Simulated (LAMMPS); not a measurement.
Symmetric tilt boundaries about [001] in Si (diamond structure) at 0 K, each the lowest of many starting structures.

Model: classical force field (static), pair style edip, file Si.edip (LAMMPS).

```
rotation (°)      energy   Σ  excess volume  plane
------------  ----------  --  -------------  -----
53.1          0.689 J/m²   5         0.15 Å  (210)
67.4          0.830 J/m²  13         0.07 Å  (320)
71.1          0.839 J/m²  37         0.05 Å  (750)
73.7          0.838 J/m²  25         0.10 Å  (430)
```

Caution (rows 67.4; 71.1; 73.7): the lowest energy was reached by under three starts, so a lower structure may have been missed.
